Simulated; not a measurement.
The parent structure is TiB₂ (space group P6/mmm, No. 191; a = 3.032 Å, c = 3.224 Å). Axes: x lies along a and z along c of the hexagonal cell.

Calculations: DFT with PBE, PAW potentials and a 420 eV plane-wave cutoff, scalar-relativistic without spin-orbit coupling.

Strains are applied to the cell and any free atomic positions relax; under biaxial strain the out-of-plane vector relaxes too.

One change was made to it. Results:

| quantity | base | after |
|---|---|---|
| pressure (mean of the normal stresses, compression positive) | 0.0 GPa | -3.4 GPa |
| shortest interatomic distance | 1.751 Å | 1.750 Å |
| band gap | zero | zero |

### Question
Name the change that was made.
A. strain tensor (xx, yy, zz, yz, xz, xy) = (+0.51, +1.10, −0.21, +1.07, −1.04, +1.03) %
B. uniaxial strain ε_xx = +0.19 %
C. strain tensor (xx, yy, zz, yz, xz, xy) = (+1.27, −1.45, −0.75, −0.72, −0.22, −1.30) %
D. biaxial strain +2.00 %, plane normal [001], relaxed out of plane
E. biaxial strain +2.84 %, plane normal [001], relaxed out of plane

### Answer
A, strain tensor (xx, yy, zz, yz, xz, xy) = (+0.51, +1.10, −0.21, +1.07, −1.04, +1.03) %. For comparison, the pressure in the other runs: biaxial strain +2.00 %, plane normal [001], relaxed out of plane gives -8.3 GPa; strain tensor (xx, yy, zz, yz, xz, xy) = (+1.27, −1.45, −0.75, −0.72, −0.22, −1.30) % gives 2.6 GPa; uniaxial strain ε_xx = +0.19 % gives -0.5 GPa; biaxial strain +2.84 %, plane normal [001], relaxed out of plane gives -11.4 GPa.

Without a gap, meshes like the base's 18×18×14 leave anisotropic stresses uncertain by several tenths of a GPa, and small strain energies with them. Stability against distortions was not tested. The final runs are not spin-polarised.
